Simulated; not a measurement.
## Effect of strain tensor (xx, yy, zz, yz, xz, xy) = (+0.73, −0.91, −1.48, +0.45, −1.28, +0.61) % on PbS

The parent structure is PbS in the rock salt structure (space group Fm-3m, No. 225; a = 5.903 Å). Axes: x, y, z lie along the cube axes.

One thing is altered: strain tensor (xx, yy, zz, yz, xz, xy) = (+0.73, −0.91, −1.48, +0.45, −1.28, +0.61) %; the atoms relax in the strained cell.

Method: Kohn–Sham DFT with the PBEsol functional, run with PAW and 420 eV plane waves, spin-orbit coupling left out. k-mesh 10×10×10 (Γ-centred); smearing 0.05 eV (Fermi–Dirac).

The energy goes up by 5.6 meV/atom and the pressure (mean of the normal stresses, compression positive) goes from zero to 1.1 GPa. The band gap becomes zero (base: 0.19 eV) and the stress (xx, yy, zz, yz, xz, xy; compression positive) is (-0.7, 1.5, 2.4, -0.2, 0.5, -0.2) GPa (rough).

Final structure:

```yaml
crystal:
  lattice:
    - [-0.01963, 2.93762, 2.92079]
    - [2.93526, 0.03114, 2.87003]
    - [2.99089, 2.94249, -0.02450]
  atoms:
    - { symbol: S, position: [0.00000, 0.00000, 0.00000] }
    - { symbol: Pb, position: [0.50000, 0.50000, 0.50000] }
```

Cost of the whole job for the changed cell (relaxation, final SCF and bands): roughly 19 core-seconds.

A case with no gap was solved on a k-mesh chosen for an insulator, which is coarse for it. Without a gap, meshes like the base's 10×10×10 leave anisotropic stresses uncertain by several tenths of a GPa, and small strain energies with them. Spin-orbit coupling, missing from the scalar runs, can matter with Pb. No phonon test of stability was made. The final runs are not spin-polarised. A zero or small gap of PbS can be the functional's error rather than a property of the material.
